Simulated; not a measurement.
## Cl on the 1x1 (101) surface of anatase TiO2 (cut with top plane O), one in a 2x1 cell, started at the site 'bridge O-O (span 2.8 Å)'

All values below come from r2SCAN, at the PBE geometry and the start's symmetry (plane waves to 500 eV, PAW).

Set-up: 37 atoms, 9.4 Å thick at the start under the adsorbate (thin: gaps and levels are the slab's own); mesh 3x4x1; 0.01 eV smearing; dipole correction on; single point; no symmetry held, on the structure that PBE left; spin-polarised, ending with about 1.0 μB a cell; orders that need a larger cell were not tried, no spin-orbit, no U, no dispersion correction. The program's check for a lower electronic state was not made. At the end it is bonded to Ti. In PBE it is, or lies within 0.03 eV of, the lowest of the starts that converged; the order may differ at this level.

- adsorption energy against ½ Cl2(g) at the same level = 0.74 eV
- gap of the slab on its k-mesh = 1.40 eV
- highest filled level below the top vacuum level = 8.12 eV
- change of the step from the bottom to the top vacuum level, against the clean slab = 0.33 eV
- height of the binding atom over the mean of the host atoms within 0.3 Å of the top one = 1.714 Å
- magnetic moment of the cell = 1.00 μB
- nearest host atoms of the binding atom = O at 2.35 Å, Ti at 2.55 Å, O at 3.16 Å
- note = in the relaxation the adsorbate left its starting site by 1.0 Å
- cost = roughly 21 core-minutes

A negative adsorption energy means that the adsorbate is more stable on the surface than in its reference.
